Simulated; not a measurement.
Take CdTe in the zinc blende structure (space group F-43m, No. 216; a = 6.6180 Å) as the base. Axes: x, y, z lie along the cube axes.

Level of theory: plane-wave PAW DFT at the PBE level (unnamed code 420 eV), without spin-orbit coupling.

Base values:

The band gap comes out as 0.59 eV.

The change: tensile biaxial strain of 0.79 % in the plane normal to [110], as in epitaxy on a mismatched substrate; the out-of-plane cell vector and the atoms relax.

How does this affect the energy relative to the base and band gap?

The energy grows by 0.8 meV/atom; the band gap falls by 0.07 eV (0.59 eV → 0.52 eV).

A biaxial case was relaxed in a doubled cell and then solved in the primitive one. Spin-orbit coupling, missing from the scalar runs, can matter with Te. No phonon test of stability was made.
